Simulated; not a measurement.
# As: element substitutions

The reference is As (space group Cmce, No. 64; a = 3.656 Å, b = 11.127 Å, c = 4.627 Å; layered, stacked along the Cartesian y axis).

Each row replaces one element on all its sites; cell and atoms are relaxed.

The values are results of r2SCAN+rVV10, without spin-orbit coupling, not measurements.

```tsv
change	shortest interatomic distance	density
base	2.473 Å	5.29 g/cm³
As → Fe	?	7.44 g/cm³
As → P	?	2.61 g/cm³
As → Bi	?	?
```

**Question.** Complete the table.

**Answer.** 
- As → Fe, shortest interatomic distance: 2.406 Å
- As → P, shortest interatomic distance: 2.213 Å
- As → Bi, shortest interatomic distance: 3.030 Å
- As → Bi, density: 9.83 g/cm³

Fe was run ferromagnetic and kept about 2.9 μB per atom; other magnetic orders may lie lower and would change its distances and density. The other rows are non-magnetic. Stability against distortions was not tested. For Fe and Bi in this form, whether it has been made was not checked. Fe (to Fmmm) changed shape or symmetry markedly on relaxing and may have left the parent's structure type. This is not the structure that Fe has at room temperature and ambient pressure. This is not the structure that As has at room temperature and ambient pressure. This is not the structure that Bi has at room temperature and ambient pressure.
